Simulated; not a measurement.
diamond-type Ge, (111) cell, strained to Si (held in plane at the lattice of Si): strain -5.05 and -5.05 % in plane, +1.95 % along the normal after relaxing.

```xyz
6
Lattice="3.8679 0.0000 0.0000 -1.9339 3.3497 0.0000 0.0000 0.0000 10.1732" Properties=species:S:1:pos:R:3 pbc="T T T"
Ge     0.0000     0.0000     0.0327
Ge     0.0000     0.0000     2.5106
Ge     0.0000     2.2331     3.4238
Ge     0.0000     2.2331     5.9017
Ge     1.9339     1.1166     6.8149
Ge     1.9339     1.1166     9.2927
```

Values marked by level come from PBE (plane waves to 420 eV, PAW); r2SCAN (plane waves to 500 eV, PAW); PBE with spin-orbit coupling (plane waves to 420 eV, PAW); HSE06 (plane waves to 420 eV, PAW); HSE06 with spin-orbit coupling (plane waves to 420 eV, PAW). Geometries and values that name no level are of the first. Values not marked SOC have no spin–orbit coupling; PBE gaps are too small against experiment. Its k-point mesh 9×9×3, Fermi–Dirac width 0.01 eV. HSE06 ran on meshes of its own (6×6×2); its edges and gaps are taken over the mesh and over extra points off it, mostly where PBE has its edges.

All levels ran on one geometry.

| level | mesh | gap (eV) | valence edge over the mean potential (eV) | conduction edge (eV) |
|---|---|---|---|---|
| PBE | 9×9×3 | closed, bands overlapping by 0.3 | – | – |
| r2SCAN | 9×9×3 | under 0.05 | – | – |
| HSE06 | 6×6×2 | 0.32 | 4.31 | 4.63 |
| PBE+SOC | 9×9×3 | closed, bands overlapping by 0.4 | – | – |
| HSE06+SOC | 6×6×2 | 0.21 | 4.42 | 4.63 |
